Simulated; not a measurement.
Effect of uniaxial stress, 1 GPa compression along x on ZnCu2SnS4

The reference is ZnCu2SnS4 (space group I-4, No. 82; a = 5.468 Å, c = 10.935 Å). Axes: x, y, z lie along a, b, c of the conventional cell.

The change: uniaxial stress, 1 GPa compression along x, with the cell and atoms free to relax against it.

Level of theory: PBE (PAW, without spin-orbit coupling), earlier PAW set. Settings: 9×9×9 k-points, 0.05 eV Fermi–Dirac smearing.

| quantity | base | changed | shift |
|---|---|---|---|
| volume per atom | 20.44 Å³ | 20.33 Å³ | -0.11 Å³ |
| space group | I-4 (No. 82) | C2 (No. 5) | – |
| shortest interatomic distance | 231.7 pm | 231.1 pm | -0.6 pm |
| energy relative to the base (free energy F) | 0 meV/atom | +1.4 meV/atom | +1.4 meV/atom |
| band gap (uncertain: the Fermi level lies in a band; the changed cell) | zero | 0.07 eV | – |
| strain response (xx, yy, zz) (rough) | – | (−2.08, +0.79, +0.80) % | – |

Final structure:

```
CELL_PARAMETERS angstrom
     -2.67704     2.75562     5.51152
      2.67704    -2.75562     5.51152
      2.67756     2.75614    -5.51152
ATOMIC_POSITIONS crystal
  Cu 0.99985 0.99985 0.00000
  Cu 0.75074 0.25074 0.50000
  Zn 0.24932 0.74932 0.50000
  Sn 0.50013 0.50013 0.00000
  S  0.63627 0.62986 0.52482
  S  0.10504 0.11145 0.47518
  S  0.37142 0.89709 0.00985
  S  0.88723 0.36157 0.99015
```

Without a gap, meshes like the base's 9×9×9 leave anisotropic stresses uncertain by several tenths of a GPa, and small strain energies with them. Beyond what the load breaks, stability against distortions was not tested. The final runs are not spin-polarised. Gaps under 0.05 eV, about the width of the smearing, are given as zero. A zero or small gap of ZnCu2SnS4 can be the functional's error rather than a property of the material.
